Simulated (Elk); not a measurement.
Band structure of AuZn (Cm, 2 atoms in the cell).

```yaml
crystal:
  lattice:
    - [3.15000, 0.00000, 0.00000]
    - [0.00000, 3.15000, 0.00000]
    - [0.00000, 0.00000, 3.15000]
  atoms:
    - { symbol: Zn, position: [0.50351, 0.50362, 0.50110] }
    - { symbol: Au, position: [0.99649, 0.99638, 0.99890] }
```

Computed with PBE, all-electron FP-LAPW, Elk's shipped species files, LAPW+lo basis (Elk).

Settings: xctype = 20; rgkmax = 7.5; swidth = 0.00499791 Ha; ngridk = 6 6 6; gmaxvr = 14 1/bohr; nxoapwlo = 1; maxscl = 100.

The starting cell has typed, rounded lattice constants, without a prior relaxation at this level. Its atoms were displaced at random from the sites of space group no. 221. Spin-orbit coupling is off. Values depend on the basis (sphere radii, cutoffs, local orbitals), which need not be converged.

Levels in eV from the Fermi level, bands 21 to 28:
```
point     21     22     23     24     25     26     27     28
-----  -----  -----  -----  -----  -----  -----  -----  -----
Γ      -5.45  -3.77  -3.77  -3.77   4.95   4.95   4.95   8.80
X      -5.49  -4.95  -4.95  -3.93  -2.41  10.29  11.01  11.02
M      -4.12  -4.12  -3.20  -2.02  -2.02   0.80   2.45  10.34
R      -6.46  -3.14  -3.14   1.36   3.54   3.71   3.71   3.72
```

Bands cross the Fermi level along this path, so the cell is metallic at this level.
